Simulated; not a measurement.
zinc blende GaAs, (110) cell, strained to MgSe (held in plane at the lattice of MgSe): strain +4.34 and +4.34 % in plane, -1.73 % along the normal after relaxing.

```xyz
4
Lattice="4.2393 0.0000 0.0000 0.0000 5.9949 0.0000 0.0000 0.0000 3.9924" Properties=species:S:1:pos:R:3 pbc="T T T"
Ga     0.0000     0.0179     0.0000
As     2.1196     1.4809     0.0000
Ga     2.1196     3.0153     1.9962
As     0.0000     4.4783     1.9962
```

Methods: PBE (plane waves to 420 eV, PAW); r2SCAN (plane waves to 500 eV, PAW); PBE with spin-orbit coupling (plane waves to 420 eV, PAW); HSE06 (plane waves to 420 eV, PAW). Geometries and values that name no level are of the first. Values not marked SOC have no spin–orbit coupling; PBE gaps are too small against experiment. Its k-point mesh 7×5×8, Fermi–Dirac width 0.01 eV. HSE06 ran on meshes of its own (5×4×5); its edges and gaps are taken over the mesh and over extra points off it, mostly where PBE has its edges.

All levels ran on one geometry.

```tsv
level	mesh	gap (eV)	valence edge over the mean potential (eV)	conduction edge (eV)
PBE	7×5×8	under 0.05	–	–
r2SCAN	7×5×8	under 0.05	–	–
HSE06	5×4×5	___	___	___
PBE+SOC	7×5×8	under 0.05	–	–
```

Fill in the missing entries.


- HSE06, gap (eV): 0.17
- HSE06, valence edge over the mean potential (eV): 1.00
- HSE06, conduction edge (eV): 1.17
